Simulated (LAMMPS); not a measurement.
MD of ZrO2 (fluorite) with 16 % of Zr sites Gd and charge-balancing O vacancies (Gd40Zr216O492) at zero pressure over temperature, 748 atoms; each row names its start.

Method: classical MD, Buckingham potential of Lewis and Catlow, J. Phys. C 18, 1149 (1985), first set, used with rigid ions (no shells), PPPM sums, short-range terms cut at 10 Å, modified for these runs by an r^-4 repulsive force inside the short-range force's maximum (LAMMPS).

```
T (K), start                                                          state                  volume                   enthalpy  first peak of g(r), O-Zr  coordination number of Gd by O
-------------  ------------------------------------------------------------  ----------------------  -------------------------  ------------------------  ------------------------------
1200, crystal           crystal in place, with slow hops of O within 100 ps  11.946 ± 0.002 Å³/atom    -35.220 ± 0.001 eV/atom        2.15 Å, height 6.5        7.69 (counted to 3.34 Å)
1500, crystal           crystal in place, with slow hops of O within 100 ps  12.031 ± 0.001 Å³/atom  -35.1423 ± 0.0005 eV/atom        2.14 Å, height 5.9        7.83 (counted to 3.46 Å)
2000, crystal           crystal in place, with slow hops of O within 100 ps  12.159 ± 0.002 Å³/atom  -35.0050 ± 0.0008 eV/atom        2.13 Å, height 5.2        7.74 (counted to 3.34 Å)
2500, crystal  superionic: O diffuses in a host lattice that stays in place  12.295 ± 0.003 Å³/atom    -34.865 ± 0.002 eV/atom        2.12 Å, height 4.8        7.69 (counted to 3.38 Å)
```

Caution: the potential ionic pair potential lewis1985a is fitted to static crystal properties with a polarisable anion, which is rigid here.

Caution: the random arrangement on this lattice is imposed, and need not be a phase that exists in equilibrium.

Caution (row 2000, crystal): enthalpy drifts during the constant-pressure average: a transition or slow ageing; fluctuation values are void.

Caution (row 2500, crystal): a run this short can hold a crystal over, or a liquid under, the potential's own melting point, which these runs don't give.

States go by the mean squared displacement: a species diffuses where it passes 1.5 Å², still rises and gives D over 1e-6 cm²/s; a crystal has left its structure where atoms lie 0.35 Å off their sites on average or a cubic box changes its shape by 3 %, or the axial ratios of another lie 8 % off the starting cell's, which the potential's own relaxation can also do.

Each row has its own random arrangement of Gd and O vacancies, so the small differences in Gd's coordination number between rows are no clear effect of temperature.

The ± values are statistical, within one arrangement; the scatter between arrangements and the model's systematic error are not in them.
